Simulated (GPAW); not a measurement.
Input and output of a self-consistent single point for HfS₂ (P-3m1, 3 atoms in the cell) (GPAW).

Method of the run: LDA (Perdew-Wang 92), GPAW PAW datasets LDA (gpaw-data 1.0.1) (plane waves; GPAW).

```
HfS2
1.0
    3.61709     0.00000     0.00000
   -1.80855     3.13250     0.00000
    0.00000     0.00000     6.01802
Hf S
1 2
Direct
  0.00000   0.00000   0.00000
  0.66667   0.33333   0.76395
  0.33333   0.66667   0.23605
```

Reference input (self-consistent single point, DFT PBE, plane waves, GPAW PAW datasets PBE (gpaw-data 1.0.1)): mode = pw; ecut = 550 eV; xc = PBE; kpts = 7 7 4; mesh shift (steps) = 0 0 0; occupations.name = fixed-uniform; nbands = -6; convergence.density = 1e-05 e/electron; convergence.bands = -4; symmetry.symmorphic = false; symmetry.tolerance = 0.0005; maxiter = 100. This run's input differs from it in these lines:

```diff
@@ -14,3 +14,3 @@
 calc = GPAW(mode={'name': 'pw', 'ecut': 550},
-            xc='PBE',
+            xc='LDA',
             kpts={'size': (7, 7, 4), 'gamma': True},
```

Its files differ too (potentials: GPAW PAW datasets LDA (gpaw-data 1.0.1)).

Output (repeated stretches shortened):

```
     iter     time        total  log10-change:
                         energy   eigst   dens
iter:   1 --:--:--   -23.202672   +0.64
iter:   2 --:--:--   -23.066176   -0.22  -1.07
iter:   3 --:--:--   -22.560708   -1.23  -1.11
iter:   4 --:--:--   -22.457390   -1.36  -1.31
iter:   5 --:--:--   -22.584087   -1.13  -1.46
iter:   6 --:--:--   -22.547267   -1.12  -1.55
iter:   7 --:--:--   -22.466924   -1.52  -1.60
iter:   8 --:--:--   -22.425944   -1.94  -1.82
iter:   9 --:--:--   -22.426103   -3.36  -2.60
iter:  10 --:--:--   -22.425529c  -3.58  -2.71
iter:  11 --:--:--   -22.425344c  -3.98  -2.97
iter:  12 --:--:--   -22.425395c  -4.02  -3.27
iter:  13 --:--:--   -22.425330c  -4.96  -3.28
iter:  14 --:--:--   -22.425327c  -6.06  -3.57
   [... 10 lines left out ...]
iter:  25 --:--:--   -22.425324c  -7.36  -4.21
iter:  26 --:--:--   -22.425324c  -7.17  -4.39
iter:  27 --:--:--   -22.425325c  -6.71  -4.59
iter:  28 --:--:--   -22.425324c  -6.79  -4.17
iter:  29 --:--:--   -22.425324c  -7.85c -4.75
iter:  30 --:--:--   -22.425324c  -7.57c -5.02c
Converged after 30 iterations.

Dipole moment: (-0.000000, 0.000000, 0.000000) |e|*Ang

Energy contributions relative to reference atoms: (reference = -431290.496375)

Kinetic:        +19.575499
Potential:      -22.011293
External:        +0.000000
XC:             -19.704893
Entropy (-ST):   +0.000000
Local:           -0.284637
SIC:             +0.000000
--------------------------
Free energy:    -22.425324
Extrapolated:   -22.425324

Showing only first 2 kpts
 Kpt  Band  Eigenvalues  Occupancy
  0    10      4.76376    2.00000
  0    11      4.76377    2.00000
  0    12      6.64151    0.00000
  0    13      6.64154    0.00000

  1    10      4.71588    2.00000
  1    11      4.71589    2.00000
  1    12      6.62559    0.00000
  1    13      6.62562    0.00000

Fermi level: 5.30740

Gap: 1.060 eV
Transition (v -> c):
   [... lines left out ...]
Direct gap: 1.751 eV
Transition at: (s=0, k=10, n=11, [0.29, 0.00, -0.25])
Energy (eV): -22.425324

Forces in eV/Ang:
  0 Hf    0.00000    0.00000    0.00000
  1 S    -0.00000    0.00000   -0.01601
  2 S     0.00000   -0.00000    0.01601

Stress tensor:
     0.016559     0.000000     0.000000
     0.000000     0.016559     0.000000
     0.000000     0.000000     0.008035
Stress (GPa, Voigt): [2.653  2.653  1.2873 0.     0.     0.    ]
```

The run converged in 30 iterations. GPAW prints stress with tension positive. Against the reference run the pressure goes from 3.97 to -2.20 GPa, the largest force goes from 0.484 to 0.016 eV/Å and the gap on the mesh goes from 1.219 to 1.060 eV.

The starting cell comes from a database of computed structures (which also holds hypothetical and non-ambient phases and stackings), without a prior relaxation at this level. Its lattice was rescaled by a random factor within 2.5 % of one. Spin-orbit coupling is off.
